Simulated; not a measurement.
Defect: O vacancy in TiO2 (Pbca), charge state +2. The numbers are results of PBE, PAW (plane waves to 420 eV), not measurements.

Cell of 96 host sites held at the relaxed PBE lattice; the Γ point alone; Fermi-Dirac width 0.01 eV, spin-restricted; finite-size errors left in. Static, classical nuclei. The charge state is imposed; whether it is stable for some Fermi level was not computed. Forms of the defect that were not tried may lie lower. The start lies 0.45 eV above the lowest site run (PBE).

One image of a converged migration path:

```xyz
95
Lattice="10.3397 0.0000 0.0000 0.0000 9.2579 0.0000 0.0000 0.0000 11.0085" Properties=species:S:1:pos:R:3 pbc="T T T"
Ti     0.6137     3.5356     2.2636
Ti     0.7191     3.3782     7.7557
Ti     6.0322     3.6945     1.9880
Ti     5.8773     3.4482     7.7752
Ti     4.4761     5.8149     3.2558
Ti     4.4154     5.7535     8.8121
Ti     9.6012     5.8969     3.3279
Ti     9.7091     5.7676     8.7657
Ti     1.8690     5.7769     5.0163
Ti     1.9015     5.7318    10.5250
Ti     7.0351     5.8145     5.0266
Ti     7.0951     5.9698    10.4151
Ti     3.3288     3.3133     0.5942
Ti     3.3018     3.3985     5.9930
Ti     8.5269     3.3880     0.4121
Ti     8.4477     3.4446     6.0190
Ti     3.0995     0.9946     3.3576
Ti     3.3051     1.1723     8.7536
Ti     8.4664     1.2483     3.2138
Ti     8.4650     1.1852     8.7320
Ti     1.8905     7.9253     2.1875
Ti     1.8684     8.0387     7.7698
Ti     7.0351     8.1158     2.2663
Ti     7.0549     8.0043     7.7867
Ti     4.4611     8.0653     0.5381
Ti     4.4553     8.0023     6.0506
Ti     9.6512     8.0527     0.4785
Ti     9.6210     8.0721     6.0152
Ti     0.6398     1.2006     5.0408
Ti     0.7237     1.1513    10.4999
Ti     6.0097     1.1104     5.1680
Ti     5.8901     1.1528    10.4709
O      2.4075     2.4841     7.6806
O      7.5451     2.5289     2.1166
O      7.5596     2.4639     7.6233
O      2.7586     6.7319     3.3599
O      2.7658     6.7253     8.8634
O      7.9298     6.7878     3.3670
O      7.9759     6.7391     8.8646
O      0.1740     6.7478     4.9037
O      0.2140     6.7138    10.4436
O      5.3466     6.7751     4.9066
O      5.3772     6.7549    10.3921
O      5.0862     2.5186     0.6414
O      4.9964     2.5052     5.9878
O     10.1613     2.4941     0.5853
O     10.1479     2.4959     6.1203
O      2.7967     2.4835     2.2859
O      4.9947     2.0942     8.8389
O     10.1705     2.1257     3.3365
O     10.1573     2.1035     8.8495
O      0.1680     7.1099     2.1585
O      0.2050     7.1086     7.6653
O      5.3742     7.1433     2.1726
O      5.3427     7.1218     7.6322
O      2.7704     7.0768     0.6104
O      2.7922     7.1377     6.0899
O      7.9308     7.1627     0.5898
O      7.9281     7.1132     6.1238
O      2.3700     2.0665     4.9516
O      2.4228     2.0858    10.4761
O      7.6120     2.1536     4.8853
O      7.5784     2.1322    10.3774
O      4.3615     0.2237     4.6443
O      4.2281     0.0871    10.2133
O      9.3593     0.0987     4.7041
O      9.3992     0.0791    10.1902
O      0.9482     9.1360     0.8064
O      0.9336     9.1408     6.3187
O      6.1115     9.1555     0.8138
O      6.1625     9.1419     6.4140
O      3.5247     9.0697     1.9602
O      3.5379     9.1549     7.4351
O      8.6941     9.1722     1.9479
O      8.7052     9.1273     7.4540
O      1.5693     0.0478     3.5419
O      1.6439     0.0840     9.0718
O      6.7556     0.1990     3.5373
O      6.8310     0.0623     9.1001
O      1.6888     4.4397     0.8758
O      1.6430     4.5145     6.3273
O      6.9038     4.6516     0.7989
O      6.8052     4.5317     6.3380
O      3.5168     4.6935     4.6762
O      3.5393     4.6920    10.2050
O      8.6818     4.7458     4.7015
O      8.7242     4.7171    10.1685
O      0.9476     4.7258     3.6006
O      0.9655     4.6822     9.0908
O      6.0868     4.6859     3.5862
O      6.1261     4.7028     9.0762
O      4.2943     4.6238     1.8626
O      4.2262     4.4907     7.4473
O      9.4092     4.5260     1.9649
O      9.4118     4.5140     7.4498
```
Cell charge +2.

Q: Which atoms (counted from 1) feel the largest forces?

A: 
| atom | element | Fx | Fy | Fz (eV/Å) |
|---|---|---|---|---|
| 48 | O | -0.68 | 0.01 | -0.10 |
| 1 | Ti | 0.17 | -0.10 | 0.03 |
| 44 | O | -0.05 | -0.07 | 0.16 |
| 17 | Ti | -0.13 | 0.03 | -0.09 |
| 92 | O | -0.02 | -0.08 | 0.08 |
